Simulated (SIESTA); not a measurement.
Checking a run of SIESTA on Te4Mo2WSe2 (P3m1, 9 atoms in the cell; a stack of three layers, two of molybdenum telluride and one of tungsten selenide, with vacuum along c). The aim is a self-consistent single point with DFT, GGA PBEsol, numerical atomic orbitals DZP, PseudoDojo PBEsol standard norm-conserving potentials (rewritten from UPF to PSML).

Cell that was meant: a = 3.4754 Å, b = 3.4753 Å, c = 32.0650 Å, α = 90.00°, β = 90.00°, γ = 120.00°.

Part of the input:

```
XC.authors                   PBEsol
PAO.BasisSize                DZP
PAO.EnergyShift              0.005 Ry
MeshCutoff                   300 eV
%block kgrid.MonkhorstPack
    5   0   0  0.0
    0   5   0  0.0
```

Log, with long lists cut:

```
reinit: Reading from file input.fdf

reinit: System Name: Te4Mo2WSe2
reinit: System Label: siesta

   [... lines left out ...]

outcell: Cell vector modules (Ang)   :    3.475350    3.475350   32.065030
outcell: Cell angles (23,13,12) (deg):     90.0000     90.0000    120.0000
outcell: Cell volume (Ang**3)        :    335.3971
new_DM -- step:     1
Initializing Density Matrix...

Attempting to read DM from file... Failed...
DM filled with atomic data:

InitMesh: MESH = 10 x 10 x 96 = 9600
InitMesh: Mesh cutoff (required, used) =    22.050    24.773 Ry

stepf: Methfessel-Paxton step function
       Using Hermite-Gauss polynomials of order  0
        iscf     Eharris(eV)        E_KS(eV)     FreeEng(eV)     dDmax    Ef(eV) dHmax(eV)
   scf:    1   -23637.700039   -23792.345134   -23792.347872  2.607159 -3.492345 63.596666
   scf:    2     7271.155101   -13954.873931   -13954.876167  2.903810 -6.828705815.966997
   scf:    3   -20964.753896   -22791.691131   -22791.691131  2.947484 -4.868708270.183897
   scf:    4   -23921.177967   -23864.935370   -23864.937760  2.440827 -3.759069  8.217583
   scf:    5   -23867.725714   -23867.961512   -23867.964123  0.181473 -4.143507  7.036448
   [... 24 lines left out ...]
   scf:   30   -23868.993582   -23868.993582   -23868.996234  0.000056 -4.003152  0.001070
   scf:   31   -23868.993582   -23868.993582   -23868.996234  0.000029 -4.003233  0.000466
   scf:   32   -23868.993582   -23868.993582   -23868.996234  0.000012 -4.003253  0.000178
   scf:   33   -23868.993582   -23868.993582   -23868.996234  0.000003 -4.003254  0.000282
SCF Convergence by DM+H criterion
max |DM_out - DM_in|         :     0.0000031036
max |H_out - H_in|      (eV) :     0.0002822667
SCF cycle converged after 33 iterations

Using DM_out to compute the final energy and forces

siesta: E_KS(eV) =           -23868.9936

siesta: E_KS - E_eggbox =    -23868.9936

siesta: Atomic forces (eV/Ang):
     1    0.002131   -0.001231  108.507094
     2    1.145365   -0.661282   -1.556330
     3    1.151601   -0.664888    0.086976
     4   -0.008954    0.005168  113.381297
     5   -0.050407    0.029101  -63.894451
     6    0.272746   -0.157453   17.696507
     7   -0.022471    0.012972    0.609045
     8    0.554857   -0.320387   80.119823
     9    0.615256   -0.355255  -51.224191
   Tot    3.660126   -2.113255  203.725770
   [... lines left out ...]
siesta: FreeEng =    -23868.996234
siesta: Cell volume =        335.397116 Ang**3
siesta:         394.00150112       -373.74686684  kBar
   [... lines left out ...]
     3    -0.093201   16.093201  Te
     4    -0.042902   16.042902  Te
     5     0.141515   13.858485  Mo
     6     0.190033   13.809967  Mo
     7     0.219011   13.780989  W
     8    -0.119021   16.119021  Se
     9    -0.099385   16.099385  Se
 Total    -0.000000

siesta: Electric dipole (a.u.)  =    0.000000    0.000000    0.380871
siesta: Electric dipole (Debye) =    0.000000    0.000000    0.968078
```

Can these results be used? Check the input.

The run is not sound. The fault is an energy in the wrong unit. The mesh cutoff is given as 300 eV where 300 Ry was meant. SIESTA converts it to 22.050 Ry, as the log shows, which makes the real-space mesh far too coarse. To fix it, write the unit that was meant. The run converged in 33 iterations without an error; against the sound input the free energy drops by 839 meV/atom, the pressure goes from -0.45 to 39.40 GPa, the largest force goes from 0.567 to 113.4 eV/Å and no clean gap remains on the mesh (levels overlap or are partly filled), against 0.85 eV before.

The sound input it was made from differs as follows (other fixes are possible):
```diff
-MeshCutoff                   300 eV
+MeshCutoff                   300 Ry
```

With that input, the run converged in 19 iterations: free energy E − TS -23861.4443 eV; top of the valence band (on the code's own zero) -4.50 eV; gap on the k-point mesh 0.85 eV; pressure -0.45 GPa; largest force (vector length) 0.567 eV/Å (DFT, GGA PBEsol, numerical atomic orbitals DZP, PseudoDojo PBEsol standard norm-conserving potentials (rewritten from UPF to PSML)).

On the sound input: the starting cell comes from a database of computed structures (which also holds hypothetical and non-ambient phases and stackings), without a prior relaxation at this level. Spin-orbit coupling is off. Values carry the incompleteness of an atom-centred basis.
